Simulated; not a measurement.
A set of related cells and their work function (top / bottom face where they differ).

Cell A: a stack of composition Fe3Pt16O3 built on Pt (fcc, Fm-3m) (111), with 16 atoms on that crystal's sites, 22 atoms, hexagonal cell of 5.62 Å (27.3 Å²), symmetry P3 within 0.02 Å, 9.8 Å thick under 16 Å of vacuum, in-plane vectors held at the crystal's, which may strain the added film; planes from bottom to top: Pt4 × 4 | Fe3O3; spin state with PBE: moments up on 1 and down on 2 atoms, net moment 4.5 μB a cell, k-point mesh 10×10×1.
```xyz
22
Lattice="5.6173 0.0000 0.0000 2.8086 4.8647 0.0000 0.0000 0.0000 26.0975" Properties=species:S:1:pos:R:3 pbc="T T T"
Pt     0.0000     0.0000     8.0462
Pt     2.8084     0.0001     8.0520
Pt     1.4046     2.4325     8.0520
Pt     4.2130     2.4320     8.0520
Pt     1.4029     0.8118    10.3564
Pt     4.2127     0.8090    10.3564
Pt     2.8103     3.2438    10.3564
Pt     5.6173     3.2431    10.3568
Pt     5.6211     1.6238    12.6417
Pt     2.8086     1.6216    12.6537
Pt     7.0178     4.0561    12.6417
Pt     4.2129     4.0495    12.6417
Pt     0.0000     0.0000    14.9704
Pt     2.7824     0.0031    14.9943
Pt     1.4201     2.4535    14.9943
Pt     4.2233     2.4081    14.9943
Fe     0.0000     0.0000    17.4897
Fe     2.8086     1.6216    17.1968
Fe     5.6173     3.2431    17.1805
O      0.9245     1.6009    17.8280
O      3.7328     3.2636    17.8280
O      3.7685     0.0002    17.8280
```
Directions of the spins with PBE, in the order of the atoms (0 for none): 0 0 0 0 0 0 0 0 0 0 0 0 0 0 0 0 + - - 0 0 0.

Cell B: a stack of composition Fe3Pt16O6 built on Pt (fcc, Fm-3m) (111), with 16 atoms on that crystal's sites, 25 atoms, hexagonal cell of 5.62 Å (27.3 Å²), symmetry P3 within 0.02 Å, 10.9 Å thick under 16 Å of vacuum, in-plane vectors held at the crystal's, which may strain the added film; planes from bottom to top: Pt4 × 4 | O3 | Fe2 | FeO3; spin state with PBE: moments up on 1 and down on 2 atoms, net moment 3.0 μB a cell, k-point mesh 10×10×1.
```xyz
25
Lattice="5.6173 0.0000 0.0000 2.8086 4.8647 0.0000 0.0000 0.0000 26.5500" Properties=species:S:1:pos:R:3 pbc="T T T"
Pt     0.0000     0.0000     7.8987
Pt     2.8064    -0.0043     7.9085
Pt     1.4017     2.4364     7.9085
Pt     4.2178     2.4325     7.9085
Pt     1.4046     0.8109    10.2160
Pt     4.2127     0.8110    10.2160
Pt     2.8086     3.2428    10.2160
Pt     5.6173     3.2431    10.2337
Pt     5.6384     1.6350    12.4951
Pt     2.8086     1.6216    12.5161
Pt     6.9994     4.0655    12.4951
Pt     4.2140     4.0289    12.4951
Pt     0.0000     0.0000    14.6909
Pt     2.7439     0.0025    14.8244
Pt     1.4389     2.4872    14.8244
Pt     4.2431     2.3750    14.8244
O      2.4305    -0.0085    16.7963
O      4.4094     2.1092    16.7963
O      1.5860     2.7640    16.7963
Fe     0.0000     0.0000    18.7515
Fe     2.8086     1.6216    17.9447
Fe     5.6173     3.2431    17.8714
O      0.9257     1.5742    18.8072
O      3.7091     3.2759    18.8072
O      3.7911     0.0146    18.8072
```
Directions of the spins with PBE, in the order of the atoms (0 for none): 0 0 0 0 0 0 0 0 0 0 0 0 0 0 0 0 0 0 0 + - - 0 0 0.

Plane-wave PAW calculations with the program, its default PAW set, cutoff 420 eV. The structures are at rest with PBE, within the held lattices. Neutral cells; Fermi-Dirac smearing of at most 0.10 eV in the solids, energies taken to zero width. Larger cells are relaxed from a start prepared with the learned potential CHGNet till forces fall under 0.03 eV/Å, which some starts already meet. No structure search was made; lower ones may exist. The runs are scalar-relativistic, without spin-orbit coupling. No Hubbard U is applied. No search over spin orders was made beyond those shown. Values are for these cell sizes. A dispersion term ran beside these levels; it doesn't touch the electrons. Vacuum level less Fermi level; the slabs are metallic.

**Question.** Predict the work function (top / bottom face where they differ) (eV) of each cell with PBE.

**Answer.** 
| system | PBE |
|---|---|
| A | 5.25 / 5.68 |
| B | 5.52 / 5.70 |

With PBE the top face's value of B exceeds that of A by 0.27 eV.
